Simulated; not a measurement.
**Ti on the Si site (TiSi2 (Fddd) host)**

Computed with PBE, PAW (plane waves to 420 eV). Cell and caveats: 48-site cell; 4×5×4 shifted k-points; start: the Si site; no Hubbard U; not converged in cell size; the relaxation kept the symmetry of the starting site; flagged in the runs: a host that isn't quite at rest in this cell.

Neighbours after relaxation, in Å: of the Ti atom: Si 2.60, Si 2.60, Ti 2.61, Ti 2.61, Si 2.71, Si 2.71, Si 2.75, Ti 2.80 (the shell may go on).

Formation energies E_f are those of the neutral cell. Chemical conditions: Si-rich (Δμ(Si) = 0.00 eV, Δμ(Ti) = -1.67 eV; only phases computed here count, gases as isolated molecules at 0 K); Ti-rich (Δμ(Si) = -0.84 eV, Δμ(Ti) = 0.00 eV; only phases computed here count, gases as isolated molecules at 0 K). Reference phases: Si: silicon, Ti: hcp Ti. The silicides TiSi and Ti5Si3 are left out; they form before TiSi2 could meet hcp Ti, so the Ti-rich end is a formal bound that real TiSi2 doesn't reach, and E_f stays above its Ti-rich value.

```json
[
 {"charge": "0", "moment (μB)": "not spin-polarised", "largest move off a lattice site (Å)": "0.16", "E_f, Si-rich (eV)": "2.58", "E_f, Ti-rich (eV)": "0.07"}
]
```

Flagged in the runs: a host that isn't quite at rest in this cell.

All states together cost about 17 core-minutes (a rough figure).
